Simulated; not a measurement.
**GaN, pressure series**

The reference is GaN in the rock salt structure (space group Fm-3m, No. 225).

Space group Fm-3m (No. 225); a = b = c = 4.219 Å, α = β = γ = 90.00°

```
atom  site  symmetry       x       y       z
----  ----  --------  ------  ------  ------
Ga      4a      m-3m  0.0000  0.0000  0.0000
N       4b      m-3m  0.5000  0.5000  0.5000
```
(The calculation used a cell of 2 atoms; values per cell refer to that cell.)

Cell and atoms are relaxed at each pressure.

Calculations: PBEsol (PAW, no SOC).

| P (GPa) | V (Å³/atom) |
|---|---|
| -2.00 | 9.474 |
| -1.00 | 9.432 |
| 0.29 | 9.379 |
| 0.69 | 9.363 |
| 1.48 | 9.332 |
| 3.00 | 9.273 |
| 5.00 | 9.200 |
| 7.50 | 9.112 |

### Question
Fit a third-order Birch–Murnaghan equation of state.

### Answer
Least squares on P(V) = (3B₀/2)[(V₀/V)^(7/3) − (V₀/V)^(5/3)]·[1 + (3/4)(B₀′ − 4)((V₀/V)^(2/3) − 1)] gives V₀ = 9.39 Å³/atom, B₀ = 232 GPa and B₀′ = 4.6.

Between the base and pressure 7.5 GPa the gap moves from 0.54 eV to 0.73 eV, a mean slope of 26 meV/GPa.

Load acts through the strain it causes; cell and atoms are relaxed under it. No phonon test of stability was made. Competing high-pressure phases were not computed. This is not the structure that GaN has at room temperature and ambient pressure.
